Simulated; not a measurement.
Effect of pressure 0.9 GPa on ScCuO2

Start from ScCuO₂ (space group P6_3/mmc, No. 194; a = 3.2029 Å, c = 11.2843 Å).

Modification: a hydrostatic pressure of 0.9 GPa.

Level of theory: DFT with PBEsol, PAW potentials and a 420 eV plane-wave cutoff, no spin-orbit coupling. Γ-centred 12×12×3 mesh, Fermi–Dirac width 0.05 eV.

Volume per atom: 12.45 Å³ (base 12.53 Å³)
Density: 4.68 g/cm³ (base 4.65 g/cm³)
Lattice parameter a: 6.036 bohr (base 6.053 bohr)
c/a ratio: 3.531 (base 3.523)
Shortest interatomic distance: 3.418 bohr (base 3.423 bohr)
Enthalpy H = E + PV relative to the base's energy: +0.07 eV/atom
Band gap: 2.32 eV (base 2.33 eV)
Gap character: direct at M (base direct at M)
Width of the top valence band: 0.61 eV (base 0.60 eV)

Cost of the whole job for the changed cell (relaxation, final SCF and bands): about 110 core-seconds (a rough figure).

Load acts through the strain it causes; cell and atoms are relaxed under it. No phonon test of stability was made. No Hubbard U is applied. All final runs are without spin polarisation.
